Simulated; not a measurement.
A calculation on AlN (Fm-3m, No. 225, 2 atoms in the cell; start mp-1330; high-pressure phase) returned lattice constant a 4.038 Å, cohesive energy 5.65 eV/atom.

Task: Which level of theory produced these numbers?
A) PBE-D3(BJ)
B) r²SCAN
C) LDA
D) PBE

Result: B, r²SCAN

The others give: PBE 4.071 Å, 5.56 eV/atom; LDA 4.011 Å, 6.52 eV/atom; PBE-D3(BJ) 4.035 Å, 5.90 eV/atom.

Unless a cell is named, each level is at its own relaxed cell (LDA 8.07, PBE 8.43, PBE-D3(BJ) 8.21, r²SCAN 8.23 Å³/atom).

Caveats: the relaxation could not lower the start's symmetry, so the cell can be a saddle point above a distorted one (PBE, LDA, PBE-D3(BJ), r²SCAN). The program's density-functional and Hartree–Fock values are scalar-relativistic unless marked +SOC, with PAW data made under PBE.

A start named mp-… is a Materials Project structure, which need not be a measured phase.
